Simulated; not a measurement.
Band offsets of CdTe less MgTe at a (001) junction, both in the zinc blende type (MgTe held in this type, which need not be the stable form) on the lattice of CdTe strained by +1 %, plain interfaces, from a 6/6 superlattice relaxed at PBE. Every level ran on that geometry; hybrids on coarser meshes.

Values marked by level come from PBE (plane waves to 420 eV, PAW); HSE06 (plane waves to 420 eV, PAW); HSE06 with spin-orbit coupling (plane waves to 420 eV, PAW). Geometries and values that name no level are of the first. Values not marked SOC have no spin–orbit coupling. Its k-point mesh 5×5×1, Fermi–Dirac width 0.01 eV. HSE06 ran on meshes of its own (4×4×3, 4×4×1); its edges and gaps are taken over the mesh and over extra points off it, mostly where PBE has its edges.

| level | valence offset (eV) | conduction offset (eV) | alignment |
|---|---|---|---|
| PBE | +0.49 | -1.13 | type I |
| HSE06 edges, PBE line-up | ? | ? | ? |
| HSE06 | ? | ? | – |
| HSE06+SOC | ? | ? | ? |

Problem. Complete the blanks.

Solution. 
- HSE06 edges, PBE line-up, valence offset (eV): +0.54
- HSE06 edges, PBE line-up, conduction offset (eV): -1.08
- HSE06 edges, PBE line-up, alignment: type I
- HSE06, valence offset (eV): +0.53
- HSE06, conduction offset (eV): -1.10
- HSE06+SOC, valence offset (eV): +0.57
- HSE06+SOC, conduction offset (eV): -1.09
- HSE06+SOC, alignment: type I

Against the last row, PBE's valence offset differs by -0.08 eV and its conduction offset by -0.04 eV (PBE less that row).
